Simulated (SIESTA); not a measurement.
## Several settings converged on a (001) slab of TiCd (cut from a parent of space group no. 129; 4 atoms in the cell)

```xyz
4
Lattice="2.9025 0.0000 0.0000 0.0000 2.9025 0.0000 0.0000 0.0000 20.6435" Properties=species:S:1:pos:R:3 pbc="T T T"
Ti     0.0000     1.4513     9.3368
Ti     1.4513     0.0000    11.3068
Cd     0.0000     1.4513    13.6435
Cd     1.4513     0.0000     7.0000
```

Base method: GGA PBEsol, numerical atomic orbitals DZP, PseudoDojo PBEsol standard norm-conserving potentials (rewritten from UPF to PSML) (SIESTA).

Base settings: XC.functional = GGA; XC.authors = PBEsol; potentials = PseudoDojo PBEsol standard; PAO.BasisSize = DZP; PAO.EnergyShift = 0.01 Ry; MeshCutoff = 300 Ry; kgrid.MonkhorstPack = 8 8 1; OccupationFunction = FD; ElectronicTemperature = 1160.45 K; MaxSCFIterations = 150.

**The vacuum**

The mesh stays at the base's, so the ladder's end is converged at best in this setting alone.

Only quantities that move along the ladder and can be compared are tabulated; forces are left out, as grid noise moves with the cell.

```csv
vacuum between outermost atoms (Å),free energy less the last step's (meV/atom)
3.0,-269.49
4.0,-120.82
5.0,-17.53
6.0,0.62
7.0,0.03
8.0,0.06
10.0,0.08
12.0,0.05
14.0,-0.01
17.0,0.03
20.0,0.07
25.0,0.08
30.0,0.00
```

Smallest vacuum between outermost atoms (Å) that holds the free energy within 2 meV/atom of the last step, with all finer ones: 6.0; the step before is off by 18 meV/atom.

**The cutoff of the real-space grid**

The k-point mesh stays at the base's, so the ladder's end is converged at best in this setting alone.

Only quantities that move along the ladder and can be compared are tabulated.

| MeshCutoff | free energy less the last step's (meV/atom) | largest difference of a force vector from the last step's (eV/Å) |
|---|---|---|
| 150 Ry (166 Ry used) | -3.87 | 0.009 |
| 180 Ry (189 Ry used) | -3.18 | 0.002 |
| 210 Ry (210 Ry used) | -1.79 | 0.004 |
| 255 Ry (259 Ry used) | -1.37 | 0.003 |
| 300 Ry (303 Ry used) | -0.68 | 0.006 |
| 360 Ry (374 Ry used) | -0.56 | 0.005 |
| 450 Ry (473 Ry used) | -0.30 | 0.002 |
| 600 Ry (664 Ry used) | 0.00 | 0.000 |

State of the free energy at the end of the ladder: still drifting one way, by 0.56 meV/atom over the last two steps, so the last step is no safe reference.

On the base run: the starting cell comes from a database of computed structures (which also holds hypothetical and non-ambient phases and stackings), without a prior relaxation at this level. The slab is cut from that crystal, and its faces are unrelaxed. Its lattice was rescaled by up to half a per cent. Spin polarisation is off. Values carry the incompleteness of an atom-centred basis.

Left out of this page: 1 run of the series outside the window shown, repeating another row's setting, or not comparable.
